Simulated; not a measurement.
Reference: Si (P6_3/mmc), PBEsol, rigid bands (plane waves, PAW, scalar-relativistic); axes and stresses refer to this cell.

```
Si
1.0
    3.82497     0.00000     0.00000
   -1.91248     3.31252     0.00000
    0.00000     0.00000     6.32371
Si
4
Direct
  0.33333   0.66667   0.06299
  0.66667   0.33333   0.93701
  0.66667   0.33333   0.56299
  0.33333   0.66667   0.43701
```

* **hole mass along x**: 0.36 mₑ
* **electron conductivity mass**: 0.28 mₑ
* **hole mass along z**: 0.59 mₑ

Task: Change: functional r2SCAN on the same cell. What happens to hole mass along x, electron conductivity mass, hole mass along z?

Result: hole mass along x decreases to 0.35 mₑ; electron conductivity mass moves little, to 0.28 mₑ; hole mass along z decreases to 0.56 mₑ.

Masses are for dilute carriers at 300 K, harmonic means over directions unless an axis is named. Spin-orbit coupling is left out unless a row names it. 

Si (P6_3/mmc) is not the form stable at room temperature and pressure; it is a metastable, high-pressure, high- or low-temperature or hypothetical form.
